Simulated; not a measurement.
```yaml
crystal:
  lattice:
    - [-5.13556, 5.13712, 4.66440]
    - [5.13556, -5.13712, 4.66440]
    - [4.42955, 4.43106, -4.66440]
  atoms:
    - { symbol: Zn, position: [0.04034, 0.15940, 0.70555] }
    - { symbol: Zn, position: [0.09040, 0.46153, 0.55193] }
    - { symbol: Zn, position: [0.91846, 0.79908, 0.20947] }
    - { symbol: Cd, position: [0.28598, 0.91819, 0.70506] }
    - { symbol: Zn, position: [0.96082, 0.07322, 0.03404] }
    - { symbol: Mg, position: [0.31970, 0.20540, 0.52510] }
    - { symbol: Cd, position: [0.17333, 0.53877, 0.21202] }
    - { symbol: Zn, position: [0.54615, 0.66520, 0.70555] }
    - { symbol: Mg, position: [0.20752, 0.84253, 0.05005] }
    - { symbol: Zn, position: [0.59092, 0.96008, 0.55100] }
    - { symbol: Zn, position: [0.41039, 0.29101, 0.20947] }
    - { symbol: Cd, position: [0.78687, 0.41907, 0.70506] }
    - { symbol: Cd, position: [0.45506, 0.57960, 0.03466] }
    - { symbol: Mg, position: [0.83157, 0.71264, 0.54421] }
    - { symbol: Cd, position: [0.67325, 0.03869, 0.21202] }
    - { symbol: Cd, position: [0.70985, 0.33361, 0.04346] }
    - { symbol: O, position: [0.41618, 0.80776, 0.22395] }
    - { symbol: O, position: [0.44158, 0.08330, 0.05865] }
    - { symbol: O, position: [0.52417, 0.15702, 0.68120] }
    - { symbol: O, position: [0.67768, 0.55282, 0.23050] }
    - { symbol: O, position: [0.56545, 0.46023, 0.52572] }
    - { symbol: O, position: [0.71816, 0.82183, 0.02315] }
    - { symbol: O, position: [0.79281, 0.91564, 0.70845] }
    - { symbol: O, position: [0.93328, 0.28669, 0.21997] }
    - { symbol: O, position: [0.84990, 0.20742, 0.56268] }
    - { symbol: O, position: [0.97534, 0.61707, 0.05865] }
    - { symbol: O, position: [0.03888, 0.66657, 0.70545] }
    - { symbol: O, position: [0.16351, 0.04338, 0.20689] }
    - { symbol: O, position: [0.06548, 0.96027, 0.52572] }
    - { symbol: O, position: [0.20132, 0.30499, 0.02315] }
    - { symbol: O, position: [0.28040, 0.40419, 0.68458] }
    - { symbol: O, position: [0.35525, 0.71278, 0.56268] }
```

These are PBE (plane waves to 420 eV, PAW) values and carry that method's errors. No spin–orbit coupling; PBE gaps are too small against experiment. Its k-point mesh 3×3×3, Fermi–Dirac width 0.01 eV.

**Question.** Give the composition and order of this alloy cell, and its volume, bond lengths and gap.

**Answer.** A 32-atom cell of (Mg,Zn,Cd)O started in the rock salt structure, site fractions Mg 0.188, Zn 0.438, Cd 0.375, short-range order -0.23 in the first shell of the mixed sites (0 is random, a negative value favours unlike neighbours), space group Cm at the end.
- volume per atom = 13.27 Å³
- Cd–O bonds = 2.281 Å on average, from 2.169 to 2.495 (30)
- O–Zn bonds = 2.034 Å on average, from 1.950 to 2.256 (23)
- Mg–O bonds = 2.142 Å on average, from 1.966 to 2.337 (15)
- check of the structure type = not passed: over a tenth of the atoms count other neighbours than the ideal type within 1.2 times their shortest bond (scaled by covalent radii), so no mixing enthalpy is given
- PBE gap over the mesh and listed points off it = 0.50 eV
